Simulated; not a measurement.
A run: BaTiO3 with a change (holes 1.0×10^22 cm⁻³); the program, PBEsol, PAW, cutoff 420 eV, no spin-orbit coupling.

Input:

Input:
```yaml
crystal:
  lattice:
    - [3.9496887023, 0, 0]
    - [0, 2.8285572934, 2.8388807198]
    - [0, -2.8285572934, 2.8388807198]
  atoms:
    - { symbol: Ba, position: [0, 0.0036791306, 0.0036791306] }
    - { symbol: Ti, position: [0.5, 0.516491671, 0.516491671] }
    - { symbol: O, position: [0.5, 0.9813911613, 0.4903029146] }
    - { symbol: O, position: [0.5, 0.4903029146, 0.9813911613] }
    - { symbol: O, position: [0, 0.4880251225, 0.4880251225] }
basis: { ecutwfc: 420, ecutrho_ratio: 4, xc_grid: 2, fft_grid_basis: typed }
kpoints: { mp_grid: { grid: [12, 12, 12] } }
hamiltonian:
  xc: pbesol
  dispersion: none
  pseudopotentials: { kind: paw }
total_charge: 0.634315
scf: { occupations: { method: fermi_dirac, width: 0.0259 }, convergence: { dr2_threshold: 0.0000000005 } }
relax: { f_tol: 0.005, max_steps: 30 }
output: { forces: true, stress: true }
checkpoint: { write: state.ck, write_every: 1000 }
```

Output (explanatory and most iteration lines left out):

```
Relaxation: its limit of steps is 30 (relax.max_steps)
Pseudopotential: Ba, paw, valence charge 10
Pseudopotential: Ti, paw, valence charge 12
Pseudopotential: O, paw, valence charge 6
Crystal: 5 atoms, lattice volume = 63.432 Å³
Basis set: ecut = 420 eV, 1229 PW (Γ), exchange–correlation on 54×54×54 points (8 copies of the dense FFT grid, shifted against one another)
Bands: 25, of which v1, the nominal top of the filled ones, is band 20 counted from 1 (19 counted from 0)
Symmetry: 4 space group operations
Space group: Amm2 (ITA 38), of the structure as read, at distance tolerance 4.0e-5 Å
k-points: 301 of 1728 (time reversal used)
Functional: x = pbesol(κ = 0.804, μ = 0.12345679012345678), c = pbesol(β = 0.046)
SCF iter   1: F=—  HF=-10034.118327 eV  |F-HF|=—  |Δ(HF+E_count)|=         —  Δρ=4.84e-2  dr2=2.02e0  ethr=1.77e-3  ⟨swp⟩=6.2  Hψ=37670  notcnv=0
SCF iter   2: F=—  HF=-10033.909007 eV  |F-HF|=—  |Δ(HF+E_count)|=   2.09e-1  Δρ=2.71e-2  dr2=6.96e-1  ethr=1.77e-3  ⟨swp⟩=2.0  Hψ=11137  notcnv=0  defer=301
SCF 1 converged in 10 iterations: F = -10033.781394 eV  dr2 = 3.05e-10
relax step   1: F+E_penalty+E_count = -10033.78139385 eV  Δ(F+E_penalty+E_count) = +0.000e0 eV  max|allowed force component| = 2.743e-1 eV/Å  Δτ_max = 0.0000 Å  (10 SCF iters, accepted)
Crystal: 5 atoms, lattice volume = 63.432 Å³
SCF iter   1: F=—  HF=-10033.783913 eV  |F-HF|=—  |Δ(HF+E_count)|=         —  Δρ=1.46e-3  dr2=3.05e-3  ethr=7.50e-6  ⟨swp⟩=2.0  Hψ=26846  notcnv=0  defer=301
SCF iter   2: F=—  HF=-10033.783330 eV  |F-HF|=—  |Δ(HF+E_count)|=   5.84e-4  Δρ=9.57e-4  dr2=1.50e-3  ethr=7.50e-6  ⟨swp⟩=1.0  Hψ=7224  notcnv=0  defer=301
SCF 2 converged in 8 iterations: F = -10033.782511 eV  dr2 = 1.39e-10
relax step   2: F+E_penalty+E_count = -10033.78251145 eV  Δ(F+E_penalty+E_count) = -1.118e-3 eV  max|allowed force component| = 3.178e-1 eV/Å  Δτ_max = 0.0243 Å  (8 SCF iters, accepted)
Crystal: 5 atoms, lattice volume = 63.432 Å³
SCF iter   1: F=—  HF=-10033.790299 eV  |F-HF|=—  |Δ(HF+E_count)|=         —  Δρ=3.07e-3  dr2=7.26e-3  ethr=4.59e-5  ⟨swp⟩=3.3  Hψ=20408  notcnv=0  defer=301
SCF iter   2: F=—  HF=-10033.789075 eV  |F-HF|=—  |Δ(HF+E_count)|=   1.22e-3  Δρ=1.59e-3  dr2=2.56e-3  ethr=1.85e-5  ⟨swp⟩=2.0  Hψ=11131  notcnv=0  defer=301
SCF 3 converged in 8 iterations: F = -10033.787992 eV  dr2 = 2.23e-10
relax step   3: F+E_penalty+E_count = -10033.78799243 eV  Δ(F+E_penalty+E_count) = -5.481e-3 eV  max|allowed force component| = 1.088e-1 eV/Å  Δτ_max = 0.0194 Å  (8 SCF iters, accepted)
Crystal: 5 atoms, lattice volume = 63.432 Å³
SCF iter   1: F=—  HF=-10033.791051 eV  |F-HF|=—  |Δ(HF+E_count)|=         —  Δρ=2.88e-3  dr2=5.62e-3  ethr=2.25e-4  ⟨swp⟩=3.0  Hψ=16513  notcnv=0  defer=301
SCF iter   2: F=—  HF=-10033.790163 eV  |F-HF|=—  |Δ(HF+E_count)|=   8.88e-4  Δρ=1.62e-3  dr2=2.10e-3  ethr=1.43e-5  ⟨swp⟩=2.0  Hψ=11129  notcnv=0  defer=301
SCF 4 converged in 8 iterations: F = -10033.789259 eV  dr2 = 2.41e-10
relax step   4: F+E_penalty+E_count = -10033.78925929 eV  Δ(F+E_penalty+E_count) = -1.267e-3 eV  max|allowed force component| = 2.489e-2 eV/Å  Δτ_max = 0.0173 Å  (8 SCF iters, accepted)
Crystal: 5 atoms, lattice volume = 63.432 Å³
SCF iter   1: F=—  HF=-10033.789658 eV  |F-HF|=—  |Δ(HF+E_count)|=         —  Δρ=3.16e-4  dr2=5.50e-5  ethr=3.90e-6  ⟨swp⟩=2.0  Hψ=16000  notcnv=0  defer=301
SCF iter   2: F=—  HF=-10033.789351 eV  |F-HF|=—  |Δ(HF+E_count)|=   3.06e-4  Δρ=1.90e-4  dr2=2.44e-5  ethr=1.40e-7  ⟨swp⟩=1.0  Hψ=9933  notcnv=0  defer=301
SCF 5 converged in 7 iterations: F = -10033.789345 eV  dr2 = 1.01e-10
relax step   5: F+E_penalty+E_count = -10033.78934547 eV  Δ(F+E_penalty+E_count) = -8.618e-5 eV  max|allowed force component| = 1.461e-3 eV/Å  Δτ_max = 0.0026 Å  (7 SCF iters, accepted)
SCF converged after 7 iterations
Free energy (F): -10033.789345 eV
Internal energy: -10033.780439 eV  (E = F + TS)
E sigma→0 (E₀):  -10033.784892 eV
Entropy (-TS):   -0.008907 eV (-1.781 meV/atom)
Fermi energy:    9.661111 eV
--- Forces (eV/Å), atoms counted from 1 ---
  atom   1  Ba    -0.00000000     0.00000000    -0.00027955
  atom   2  Ti    -0.00000000     0.00000000     0.00017295
  atom   3  O     -0.00000000     0.00025244    -0.00067767
  atom   4  O     -0.00000000    -0.00025244    -0.00067767
  atom   5  O     -0.00000000     0.00000000     0.00146070
--- Stress (GPa, compression-positive) ---
       12.119160      -0.000000       0.000000
       -0.000000      11.004043      -0.000000
        0.000000      -0.000000      10.439257
  P = ⅓ Tr σ = 11.1875 GPa (111.875 kbar)
--- Relaxed structure (5 steps of the walk, 5 accepted, 0 SCFs on fresh bases) ---
  atoms:
    - { symbol: Ba, position: [-6.229289671669458e-34, 0.00017330737219170173, 0.00017330737219170173] }
    - { symbol: Ti, position: [0.49999999999999994, 0.509965342781482, 0.509965342781482] }
    - { symbol: O, position: [0.49999999999999994, 0.9852620641575393, 0.49305623535357823] }
    - { symbol: O, position: [0.49999999999999994, 0.49305623535357823, 0.9852620641575393] }
    - { symbol: O, position: [6.4487167051137835e-34, 0.491433050335209, 0.491433050335209] }
```

Charged cell with a jellium background: band edges are those of the host's band count, energies are not comparable with the neutral cell, and many-body gap narrowing is missing. No phonon test of stability was made. The final runs are not spin-polarised. The cell was made from BaTiO3 (space group Amm2, No. 38) by this change: holes 1.0×10^22 cm⁻³. This is not the structure that BaTiO3 has at room temperature and ambient pressure.
